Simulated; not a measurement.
Start of a relaxation of rutile IrO2 (1 0 0) on zinc-blende InSb (1 1 0) (film strained to the substrate, started from cuts of the bulks and a machine-learned relaxation; slabs In6Sb6 and Ir8O12, which can lie off the formulas), prepared with a machine-learned potential:

```
CELL_PARAMETERS angstrom
      4.69343     0.00000     0.01492
      4.69343     6.63750    -0.07070
     -1.09570    -2.53238    21.81722
ATOMIC_POSITIONS crystal
  In 0.78970 0.01774 0.14681
  In 0.67500 0.56540 0.02325
  In 0.72153 0.11921 0.36648
  In 0.75365 0.56111 0.25379
  In 0.50614 0.38851 0.58523
  In 0.65591 0.71084 0.47578
  Sb 0.53843 0.25217 0.04093
  Sb 0.53940 0.76729 0.14663
  Sb 0.50358 0.31180 0.25524
  Sb 0.46875 0.87017 0.35837
  Sb 0.40279 0.45949 0.45966
  Sb 0.29143 0.07852 0.56833
  Ir 0.21136 0.72745 0.75142
  Ir 0.69841 0.23433 0.75344
  Ir 0.50964 0.92793 0.67144
  Ir 0.00042 0.41269 0.64850
  O  0.10678 0.96765 0.70919
  O  0.63937 0.46011 0.71240
  O  0.95392 0.68281 0.68096
  O  0.36790 0.20600 0.70104
  Ir 0.16525 0.82927 0.93679
  Ir 0.71506 0.27741 0.93568
  Ir 0.43918 0.02402 0.85194
  Ir 0.92559 0.52473 0.85041
  O  0.51887 0.75960 0.81086
  O  0.02903 0.25556 0.80945
  O  0.77722 0.99557 0.79207
  O  0.27953 0.50051 0.79354
  O  0.20908 0.04915 0.93356
  O  0.56223 0.54854 0.90351
  O  0.84048 0.78748 0.89251
  O  0.32801 0.29736 0.89206
```

Method: PBE (plane waves to 420 eV, PAW). Spin–orbit coupling is left out; the runs are not spin-polarised. Its k-point mesh 8×5×1, Fermi–Dirac width 0.05 eV.

Held fixed: cell quantities a, b, gamma; free forces relaxed under 0.04 eV/Å.

Task: What does it relax into, and how much energy is released?

Result: The energy falls by 2.789 eV, and the end has space group P1.

```
CELL_PARAMETERS angstrom
      4.69316     0.00042     0.05230
      4.69299     6.63818    -0.00979
     -0.92207    -2.45532    21.80009
ATOMIC_POSITIONS crystal
  In 0.67510 0.18069 0.14118
  In 0.60295 0.65099 0.02528
  In 0.60462 0.27058 0.35480
  In 0.62803 0.72666 0.24442
  In 0.48109 0.46507 0.59067
  In 0.58405 0.80069 0.45545
  Sb 0.38570 0.38763 0.03371
  Sb 0.42228 0.93146 0.13656
  Sb 0.37680 0.47897 0.24734
  Sb 0.35284 0.02202 0.35191
  Sb 0.33045 0.55724 0.46336
  Sb 0.31223 0.01626 0.57858
  Ir 0.25266 0.66423 0.75675
  Ir 0.73358 0.17093 0.75409
  Ir 0.55043 0.76153 0.65542
  Ir 0.10414 0.35707 0.64332
  O  0.16854 0.90209 0.71643
  O  0.70183 0.39376 0.71690
  O  0.98765 0.61494 0.69572
  O  0.48018 0.14274 0.69107
  Ir 0.17688 0.81864 0.92989
  Ir 0.78349 0.19677 0.93601
  Ir 0.47888 0.94857 0.85977
  Ir 0.98190 0.45058 0.85416
  O  0.56651 0.68602 0.81553
  O  0.03668 0.18614 0.81905
  O  0.78169 0.92998 0.79328
  O  0.31525 0.42969 0.79504
  O  0.29834 0.01339 0.95264
  O  0.66386 0.47548 0.91446
  O  0.91706 0.71182 0.89621
  O  0.38797 0.22777 0.89226
```
